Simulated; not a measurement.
A geometry from early in the relaxation of S on the 1x1 (10-10) surface of wurtzite ZnO (cut with top plane O + Zn), one in a 2x1 cell, started at the site 'top O'.

Host crystal: wurtzite ZnO, with a band gap (PBE, scalar-relativistic without spin-orbit coupling).

```xyz
33
Lattice="6.5590 0.0000 0.0000 0.0000 5.2938 0.0000 0.0000 0.0000 28.5000" Properties=species:S:1:pos:R:3 pbc="T T T"
O      1.6397     1.9981     9.5337
O      4.9192     1.9981     9.5337
Zn     1.6397     5.4592     9.8703
Zn     4.9192     5.4592     9.8703
O      0.0000     4.6170    10.4747
O      3.2795     4.6170    10.4747
Zn     0.0000     2.6193    10.3425
Zn     3.2795     2.6193    10.3425
O      0.0000     1.9680    12.3364
O      3.2795     1.9680    12.3364
Zn     0.0000     5.2726    12.4339
Zn     3.2795     5.2726    12.4339
O      1.6397     4.6064    13.3227
O      4.9192     4.6064    13.3227
Zn     1.6397     2.5965    13.2567
Zn     4.9192     2.5965    13.2567
O      1.6397     1.9595    15.1773
O      4.9192     1.9595    15.1773
Zn     1.6397     5.2434    15.2433
Zn     4.9192     5.2434    15.2433
O      0.0000     4.6149    16.1636
O      3.2795     4.6149    16.1636
Zn     0.0000     2.6257    16.0661
Zn     3.2795     2.6257    16.0661
O      0.0000     1.9701    18.0253
O      3.2795     1.9701    18.0253
Zn     0.0000     5.2662    18.1575
Zn     3.2795     5.2662    18.1575
O      1.6397     4.6449    18.9663
O      4.9192     4.6449    18.9663
Zn     1.6397     2.8123    18.6297
Zn     4.9192     2.8123    18.6297
S      1.6397     4.6449    20.7263
```

Model: 33-atom slab, 9.4 Å thick at the start under the adsorbate (thin: gaps and levels are the slab's own), 3x4x1 mesh, Fermi-Dirac 0.01 eV, dipole correction, one frame; held to the start's symmetry, so lower structures may exist; spin-polarised, no spin-orbit, no U, no dispersion correction.

**Question.** Which of the free atoms feel forces over three tenths of the largest with PBE, and what are they? Held atoms (counted from 1): 1, 2, 3, 4, 5, 6, 7, 8, 9, 10, 11, 12, 13, 14, 15, 16.

**Answer.** 

```tsv
atom	Fx (eV/Å)	Fy	Fz
Zn31	0.00	-1.53	0.69
O29	0.00	0.99	-1.27
Zn27	-1.10	0.44	-0.36
Zn28	1.10	0.44	-0.36
S33	0.00	-0.48	1.03
```
